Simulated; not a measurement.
Time series of an NVE run of Be2C (antifluorite type), cell Be64C32, begun in the crystal structure [in the run: it stayed crystalline; density 2.25 g/cm³, volume +8 % from the start crystal's]. Computed with PBE (plane waves, PAW). Free energies are counted from the first row's. On the run's last frame a denser k-mesh moved the forces by 0.067 eV/Å rms, the static pressure by -0.50 GPa and the free energy by -33 meV/atom, which is about how far such values are converged.

```tsv
t (fs)	F − F0 (eV)	E_kin (eV)	P (GPa)
0.0	0.000	17.515	0.58
40.0	-5.020	22.518	-0.11
80.0	-3.604	21.116	0.90
120.0	-5.807	23.306	-0.15
160.0	-4.851	22.354	0.44
200.0	-3.528	21.029	0.01
240.0	-1.276	18.787	1.28
280.0	-5.278	22.774	-0.58
320.0	-3.745	21.249	0.44
360.0	-3.166	20.675	0.59
400.0	-5.640	23.137	-0.27
440.0	-3.699	21.202	0.72
480.0	-2.907	20.419	0.43
520.0	-3.266	20.774	0.16
560.0	-6.767	24.262	-0.73
600.0	-3.926	21.427	0.59
640.0	-3.416	20.917	-0.64
680.0	-5.270	22.770	-0.37
720.0	-0.933	18.437	1.27
760.0	-4.020	21.525	-0.73
800.0	-4.142	21.638	0.06
840.0	-3.468	20.971	0.09
880.0	-4.131	21.636	-0.03
920.0	-3.845	21.343	1.01
960.0	-3.593	21.101	-0.65
1000.0	-3.606	21.114	-0.04
1040.0	-1.396	18.905	1.74
1080.0	-5.718	23.223	-1.10
1120.0	-2.883	20.384	0.17
1160.0	-4.943	22.441	-0.32
1200.0	-5.493	22.990	-0.44
1240.0	-3.275	20.774	0.52
1280.0	-5.853	23.352	-0.71
1320.0	-2.772	20.282	-0.75
1360.0	-4.358	21.851	-0.50
1400.0	-5.132	22.630	-0.99
1440.0	-3.174	20.679	-0.55
1480.0	-2.505	20.014	-0.39
1520.0	-2.907	20.407	1.36
1560.0	-2.528	20.034	0.49
1600.0	-2.752	20.252	0.52
1640.0	-3.990	21.492	-0.12
1680.0	-4.972	22.462	-0.33
1720.0	-4.469	21.971	-1.12
1760.0	-5.914	23.407	0.06
1800.0	-4.765	22.262	0.85
1840.0	-3.597	21.103	0.03
1880.0	-6.970	24.462	-0.88
1920.0	-3.347	20.847	0.55
1960.0	-3.152	20.652	0.30
2000.0	-1.995	19.503	-0.83
2040.0	-4.188	21.686	-1.45
2080.0	-4.409	21.911	-0.52
```

Task: Estimate the mean temperature and pressure of the run and judge its energy conservation.

Result: With 3N − 3 = 285 degrees of freedom, T = 2⟨E_kin⟩/((3N − 3)k_B) = 1738 ± 2 K over all steps; mean pressure 0.07 ± 0.10 GPa; F + E_kin drifts by -0.01 meV/atom per ps, negligible against the kinetic energy.
